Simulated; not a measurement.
System: Y (R-3m, No. 166; start mp-1187739; another form than the element's usual one). Method: LDA (plane waves, PAW).

Run with plane-wave cutoff 520 eV, 18×18×18 k mesh, Fermi–Dirac smearing 0.05 eV, spin-polarised start, scalar-relativistic PAW data made under PBE.

Cell (relaxed at this level):

```yaml
crystal:
  lattice:
    - [1.74988, 1.01029, 8.36667]
    - [-1.74988, 1.01029, 8.36667]
    - [0.00000, -2.02059, 8.36667]
  atoms:
    - { symbol: Y, position: [0.00000, 0.00000, 0.00000] }
    - { symbol: Y, position: [0.22208, 0.22208, 0.22208] }
    - { symbol: Y, position: [0.77792, 0.77792, 0.77792] }
```

Task: Give the computed bulk modulus.

Result: 
bulk modulus: 45.2 GPa

The run finds no gap.

Note: the starting moments vanished in the run, and other orders were not tried; the bulk modulus is −V dP/dV from two relaxed cells at ±2 % in volume; the relaxation could not lower the start's symmetry, so the cell can be a saddle point above a distorted one.

Computed values are for the static lattice.

It cost very roughly 7 core-minutes of CPU time.

A start named mp-… is a Materials Project structure, which can be a computed phase never made.

The program is a first-principles code.
